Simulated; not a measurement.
Starting structure for the (100) surface of silicon, 1 pair of surface atoms bonded, C on one of 2 atoms under the surface, Cl on every dangling bond (bottom of the slab: built like the top, H on every dangling bond, free).

```yaml
crystal:
  lattice:
    - [7.73575, 0.00000, 0.00000]
    - [0.00000, 3.86787, 0.00000]
    - [0.00000, 0.00000, 32.00000]
  atoms:
    - { symbol: Si, position: [0.35077, 0.00000, 0.29793] }
    - { symbol: Si, position: [0.64923, 0.00000, 0.29793] }
    - { symbol: Si, position: [0.25000, 0.50000, 0.34067] }
    - { symbol: Si, position: [0.75000, 0.50000, 0.34067] }
    - { symbol: Si, position: [0.50000, 0.50000, 0.38340] }
    - { symbol: Si, position: [0.00000, 0.50000, 0.38340] }
    - { symbol: Si, position: [0.50000, 0.00000, 0.42614] }
    - { symbol: Si, position: [0.00000, 0.00000, 0.42614] }
    - { symbol: Si, position: [0.75000, 0.00000, 0.46887] }
    - { symbol: Si, position: [0.25000, 0.00000, 0.46887] }
    - { symbol: Si, position: [0.75000, 0.50000, 0.51161] }
    - { symbol: Si, position: [0.25000, 0.50000, 0.51161] }
    - { symbol: Si, position: [0.00000, 0.50000, 0.55434] }
    - { symbol: Si, position: [0.50000, 0.50000, 0.55434] }
    - { symbol: Si, position: [0.00000, 0.00000, 0.59707] }
    - { symbol: Si, position: [0.50000, 0.00000, 0.59707] }
    - { symbol: C, position: [0.25000, 0.00000, 0.63981] }
    - { symbol: Si, position: [0.75000, 0.00000, 0.63981] }
    - { symbol: Si, position: [0.35077, 0.50000, 0.68254] }
    - { symbol: Si, position: [0.64923, 0.50000, 0.68254] }
    - { symbol: H, position: [0.29793, 0.00000, 0.25348] }
    - { symbol: H, position: [0.70207, 0.00000, 0.25348] }
    - { symbol: Cl, position: [0.27472, 0.50000, 0.74652] }
    - { symbol: Cl, position: [0.72528, 0.50000, 0.74652] }
```

The numbers are results of PBE (plane waves to 420 eV, PAW), not measurements.

Slab: 24 atoms, 15.8 Å thick at the start with caps and adatoms; k 4x7x1, smearing 0.025 eV, dipole-corrected; 4 atoms held, the rest relaxed; held to the start's symmetry, so lower structures may exist; no spin, no spin-orbit, no U. Held atoms (counted from 1): 9, 10, 11, 12.

Problem. Which atoms move most when this structure relaxes, how far, and what energy is gained?

Solution. the energy falls by 3.27 eV; like top atoms buckled by 0.8 Å. In PBE it is, or lies within 0.01 eV a 1x1 cell of, the lowest of the 2 structures of its composition computed so far; subsurface sites and larger cells were not tried. Moves over a fifth of the largest (Å, atoms counted from 1):

```
atom     Δx    Δy     Δz
----  -----  ----  -----
Cl23  -0.83  0.00  -1.16
Si19  -0.29  0.00  -0.84
Cl24  -0.58  0.00  -0.34
C17    0.12  0.00  -0.39
Si20  -0.16  0.00  -0.36
```

Path of the relaxation:

```tsv
step	E − E_final (eV)	largest force component (eV/Å)
1	3.275	2.712
2	1.442	1.197
4	0.399	0.601
5	0.221	0.318
7	0.041	0.102
8	0.010	0.104
10	0.000	0.038
11	0.000	0.010
```
